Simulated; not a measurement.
# Cost and accuracy: intrinsic stacking-fault energy of Rh 3C with intrinsic stacking, 8 layers, by k-point mesh

Single points on one relaxed geometry. Cost is the processor time of all runs that the value needs, as a ratio to the cheapest row; the runs were made on one class of machine, shared with other work, so the ratios are rough and given to one figure. Meshes are listed for each cell used.

The numbers are results of PBE (plane waves to 420 eV, PAW), not measurements. No spin–orbit coupling.

Settings tried: 9×9×5, 9×9×2, width 0.1 eV; 9×9×5, 9×9×2, width 0.05 eV; 9×9×5, 9×9×2, width 0.2 eV; 12×12×7, 12×12×3, width 0.1 eV; 12×12×7, 12×12×3, width 0.05 eV; 12×12×7, 12×12×3, width 0.2 eV; 15×15×9, 15×15×3, width 0.1 eV; 15×15×9, 15×15×3, width 0.05 eV; 15×15×9, 15×15×3, width 0.2 eV; 21×21×12, 21×21×5, width 0.1 eV; 21×21×12, 21×21×5, width 0.05 eV; 21×21×12, 21×21×5, width 0.2 eV; 27×27×16, 27×27×6, width 0.05 eV; 27×27×16, 27×27×6, width 0.1 eV; 27×27×16, 27×27×6, width 0.2 eV; 33×33×20, 33×33×7, width 0.05 eV; 33×33×20, 33×33×7, width 0.1 eV; 33×33×20, 33×33×7, width 0.2 eV. The reference row is 33×33×20, 33×33×7, width 0.1 eV, with 202 mJ/m².

Estimate the value and relative cost of each setting, and say which suffices for 10 mJ/m².


```tsv
setting	relative cost	intrinsic stacking-fault energy (mJ/m²)
9×9×5, 9×9×2, width 0.1 eV	1	142
9×9×5, 9×9×2, width 0.05 eV	1	148
9×9×5, 9×9×2, width 0.2 eV	1	132
12×12×7, 12×12×3, width 0.1 eV	2	168
12×12×7, 12×12×3, width 0.05 eV	3	156
12×12×7, 12×12×3, width 0.2 eV	3	164
15×15×9, 15×15×3, width 0.1 eV	3	203
15×15×9, 15×15×3, width 0.05 eV	4	207
15×15×9, 15×15×3, width 0.2 eV	5	180
21×21×12, 21×21×5, width 0.1 eV	10	200
21×21×12, 21×21×5, width 0.05 eV	10	205
21×21×12, 21×21×5, width 0.2 eV	10	179
27×27×16, 27×27×6, width 0.05 eV	20	206
27×27×16, 27×27×6, width 0.1 eV	20	202
27×27×16, 27×27×6, width 0.2 eV	20	180
33×33×20, 33×33×7, width 0.05 eV	30	205
33×33×20, 33×33×7, width 0.1 eV	40	202
33×33×20, 33×33×7, width 0.2 eV	40	180
```

The coarsest meshes that suffice for 10 mJ/m² against the reference row are 15×15×9, 15×15×3, at a smearing width of 0.1 eV (off by +1 mJ/m²) or 0.05 eV. At a width of 0.2 eV no mesh listed suffices.
